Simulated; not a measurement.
Data:

End structure of a constructed model of the (111)B surface of zinc-blende InP (in the relaxation 3 Al–P bonds formed), P-terminated, 2x2 Al adatom at T4 (bottom of the slab: 3 H on 4 bottom sites):

```yaml
crystal:
  lattice:
    - [8.42871, 0.00000, 0.00000]
    - [-4.21436, 7.29948, 0.00000]
    - [0.00000, 0.00000, 31.00000]
  atoms:
    - { symbol: In, position: [0.32876, 0.17124, 0.31476] }
    - { symbol: In, position: [0.84213, 0.17132, 0.31460] }
    - { symbol: In, position: [0.32868, 0.65787, 0.31460] }
    - { symbol: In, position: [0.83249, 0.66751, 0.33556] }
    - { symbol: P, position: [0.16659, 0.33341, 0.34689] }
    - { symbol: P, position: [0.66165, 0.32391, 0.34580] }
    - { symbol: P, position: [0.17609, 0.83835, 0.34580] }
    - { symbol: P, position: [0.66116, 0.83884, 0.34538] }
    - { symbol: In, position: [0.16667, 0.33333, 0.42934] }
    - { symbol: In, position: [0.66667, 0.33333, 0.42934] }
    - { symbol: In, position: [0.16667, 0.83333, 0.42934] }
    - { symbol: In, position: [0.66667, 0.83333, 0.42934] }
    - { symbol: P, position: [0.00000, 0.00000, 0.45709] }
    - { symbol: P, position: [0.50000, 0.00000, 0.45709] }
    - { symbol: P, position: [0.00000, 0.50000, 0.45709] }
    - { symbol: P, position: [0.50000, 0.50000, 0.45709] }
    - { symbol: In, position: [0.98095, 0.99011, 0.54016] }
    - { symbol: In, position: [0.50925, 0.99075, 0.54027] }
    - { symbol: In, position: [0.99979, 0.50021, 0.54187] }
    - { symbol: In, position: [0.50989, 0.51905, 0.54016] }
    - { symbol: P, position: [0.33318, 0.16682, 0.54952] }
    - { symbol: P, position: [0.83432, 0.16853, 0.57301] }
    - { symbol: P, position: [0.33147, 0.66568, 0.57301] }
    - { symbol: P, position: [0.83427, 0.66573, 0.57322] }
    - { symbol: In, position: [0.33320, 0.16680, 0.62738] }
    - { symbol: In, position: [0.82121, 0.14284, 0.65936] }
    - { symbol: In, position: [0.35716, 0.67879, 0.65936] }
    - { symbol: In, position: [0.82134, 0.67866, 0.65950] }
    - { symbol: P, position: [0.18297, 0.31703, 0.67821] }
    - { symbol: P, position: [0.63369, 0.31702, 0.67818] }
    - { symbol: P, position: [0.18298, 0.86631, 0.67818] }
    - { symbol: P, position: [0.66651, 0.83349, 0.69662] }
    - { symbol: H, position: [0.33255, 0.16745, 0.25868] }
    - { symbol: H, position: [0.83650, 0.17134, 0.25851] }
    - { symbol: H, position: [0.32866, 0.66350, 0.25851] }
    - { symbol: Al, position: [0.33333, 0.16667, 0.71180] }
```

Model: 36-atom slab, 14.8 Å thick at the start with caps and adatoms, 3x3x1 mesh, Fermi-Dirac 0.025 eV, dipole correction, single point; on the structure that PBE left under its start's symmetry; no spin, no spin-orbit, no U. In PBE it lies 0.07 eV a 1x1 cell over the lowest computed structure of the same composition (2x2 Al adatom at H3).

### Question
Predict the gap of the slab on its k-mesh from r2SCAN, at the PBE geometry run with an electronic-structure code.

### Answer
0.83 eV

### Question
Estimate the highest filled level below the top vacuum level that r2SCAN, at the PBE geometry returns for this input.

### Answer
5.09 eV
